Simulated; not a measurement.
Surface: C(111) 1x1 surface, 12 top atoms, 3 bilayers, bottom bilayer H-capped and fixed, every top atom capped by H; cell 7.5 x 8.7 Å; about 5 Å thick over the host's atoms, 36 atoms held. Method: PBE-D3(BJ) (plane waves to 420 eV, PAW). Sampling: 2x1x1 k points. The slab states were run without spin polarisation. Slab thickness, cell and mesh are as stated and are not converged limits. No zero-point or entropy terms are included. Each state was relaxed from one prepared geometry.

End state of this step: BDMAS exchanges its H ligand with the surface C-H group. Atoms near the product:

| atom | x (Å) | y (Å) | z (Å) |
|---|---|---|---|
| H(14) | 7.549 | 8.705 | 7.810 |
| H(47) | 3.801 | 10.858 | 7.814 |
| H(62) | 5.769 | 8.669 | 10.076 |
| H(63) | 3.777 | 6.578 | 7.816 |
| C(64) | 5.031 | 8.709 | 6.704 |
| H(78) | 5.029 | 8.707 | 7.812 |
| H(79) | 6.280 | 10.886 | 7.810 |
| H(95) | 6.284 | 6.529 | 7.805 |
| Si(a0) | 10.139 | 13.037 | 8.840 |
| N(a1) | 9.747 | 14.558 | 9.655 |
| C(a2) | 8.408 | 14.825 | 10.163 |
| H(a3) | 7.642 | 14.552 | 9.426 |
| H(a4) | 8.189 | 14.275 | 11.100 |
| H(a5) | 8.288 | 15.900 | 10.373 |
| C(a6) | 10.746 | 14.978 | 10.637 |
| H(a7) | 10.732 | 14.362 | 11.561 |
| H(a8) | 11.756 | 14.928 | 10.211 |
| H(a9) | 10.558 | 16.022 | 10.931 |
| N(a10) | 9.464 | 11.712 | 9.775 |
| C(a11) | 10.295 | 10.618 | 10.240 |
| H(a12) | 10.059 | 9.663 | 9.728 |
| H(a13) | 11.357 | 10.834 | 10.073 |
| H(a14) | 10.148 | 10.452 | 11.323 |
| C(a15) | 8.068 | 11.484 | 10.089 |
| H(a16) | 7.688 | 10.546 | 9.641 |
| H(a17) | 7.922 | 11.404 | 11.182 |
| H(a18) | 7.432 | 12.298 | 9.727 |
| H(a19) | 11.568 | 12.871 | 9.209 |
| H(a20) | 5.844 | 8.718 | 10.822 |

Problem. What energy does it take to move H2 into the gas, one a cell, with the surface relaxed behind it, and what are its closest contacts before it leaves?

Solution. 0.10 eV. Its closest contacts to the rest of the cell: H(62)...H(78) 2.38 Å, H(62)...H(a16) 2.72 Å, H(a20)...H(a16) 2.85 Å.

Here BDMAS is SiH2(NMe2)2.
